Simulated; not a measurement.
The parent structure is ZnGeP$_{2}$ in the chalcopyrite structure (space group I-42d, No. 122; a = 5.424 Å, c = 10.710 Å). Axes: x, y, z lie along a, b, c of the conventional cell.

Method: PBEsol, PAW, cutoff 420 eV, no spin-orbit coupling.

Base values:

| Quantity | Value |
|---|---|
| Smallest direct gap | 1.24 eV |
| Band gap | 1.07 eV |
| Valence-band top at Γ | 0.00, -0.07, -0.07 eV |

Now apply this change: tensor shear ε_xz = +0.40 % (engineering shear γ = 0.0080); the atoms relax in the strained cell.

Question: Estimate the effect on the smallest direct gap, band gap, stress and valence-band top at Γ.

Answer: The smallest direct gap drops by 0.01 eV, from 1.24 eV to 1.23 eV; the band gap decreases by 0.02 eV (1.07 eV → 1.05 eV); the stress (xx, yy, zz, yz, xz, xy; compression positive) amounts to (0.00, 0.00, 0.00, 0.00, -0.53, 0.00) GPa; the valence-band top at Γ (three highest levels, from the VBM) becomes 0.00, -0.09, -0.10 eV (base: 0.00, -0.07, -0.07 eV).

No phonon test of stability was made.
